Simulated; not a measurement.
Consider NaCl in the rock salt structure (space group Fm-3m, No. 225).

```
CELL_PARAMETERS angstrom
      0.00000     2.84777     2.84777
      2.84777     0.00000     2.84777
      2.84777     2.84777     0.00000
ATOMIC_POSITIONS crystal
  Na 0.00000 0.00000 0.00000
  Cl 0.50000 0.50000 0.50000
```

Cartesian axes are those of the cell as printed.

Method: PBE (PAW; 420 eV plane waves; no spin-orbit coupling).

For the base:

Pressure: 0.00 GPa
Valence-band top at Γ: 0.00, 0.00, 0.00 eV

Modification: compressive biaxial strain of 2.50 % in the plane normal to [001], as in epitaxy on a mismatched substrate; the out-of-plane cell vector and the atoms relax.

**Question.** What does the calculation give for the pressure after the change?

**Answer.** The pressure (mean of the normal stresses, compression positive) goes from zero to 1.06 GPa.

**Question.** What happens to the valence-band top at Γ?

**Answer.** The valence-band top at Γ (three highest levels, from the VBM) changes from 0.00, 0.00, 0.00 eV to 0.00, -0.03, -0.03 eV.

**Question.** Estimate the effect on the ratio −ε⊥/ε∥.

**Answer.** The ratio −ε⊥/ε∥ is 0.54.

The levels and masses belong to the bands next to the band gap. Whether these cells are dynamically stable was not tested.
